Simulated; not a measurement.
**How the cohesive energy of ZnSe (F-43m, No. 216; start COD 1538613) moves with the method**

No measured value is used here.

Task: Put these levels in order of the cohesive energy that they give for ZnSe (F-43m, No. 216; start COD 1538613), smallest first: LDA, PBE, PBEsol, r²SCAN.

Result: PBE (2.58 eV/atom), r²SCAN (2.85 eV/atom), PBEsol (2.97 eV/atom), LDA (3.37 eV/atom)

Unless a cell is named, each level is at its own relaxed cell (LDA 21.57, PBE 23.55, PBEsol 22.35, r²SCAN 22.74 Å³/atom).

LDA, r²SCAN, PBEsol, PBE: the relaxation could not lower the start's symmetry, so the cell can be a saddle point above a distorted one. Each level is taken at its own relaxed cell. Cutoffs differ between the levels. The program's density-functional and Hartree–Fock values are scalar-relativistic unless marked +SOC, with PAW data made under PBE.
